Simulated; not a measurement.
NiP (space group Pbca, No. 61; non-magnetic)

```
CELL_PARAMETERS angstrom
      4.80269     0.00000     0.00000
      0.00000     6.87205     0.00000
      0.00000     0.00000     5.93968
ATOMIC_POSITIONS crystal
  Ni 0.98539 0.09933 0.30594
  Ni 0.01461 0.90067 0.69406
  Ni 0.51461 0.90067 0.80594
  Ni 0.48539 0.09933 0.19406
  Ni 0.48539 0.40067 0.69406
  Ni 0.51461 0.59933 0.30594
  Ni 0.01461 0.59933 0.19406
  Ni 0.98539 0.40067 0.80594
  P  0.82454 0.38258 0.44090
  P  0.17546 0.61742 0.55910
  P  0.67546 0.61742 0.94090
  P  0.32454 0.38258 0.05910
  P  0.32454 0.11742 0.55910
  P  0.67546 0.88258 0.44090
  P  0.17546 0.88258 0.05910
  P  0.82454 0.11742 0.94090
```

Level of theory: PBEsol (PAW; 420 eV plane waves; no SOC). Settings: 8×6×7 k-points, 0.05 eV Fermi–Dirac smearing.

| Item | Value |
|---|---|
| Volume per atom | 12.25 Å³ |
| Density | 6.08 g/cm³ |
| Band gap | zero |
| Total energy | -3273.040 eV/atom (σ→0; compares only within this code and set-up) |

No phonon test of stability was made. Starting moments died away, wholly or in part, for the base; another magnetic solution may exist. The final runs are not spin-polarised.
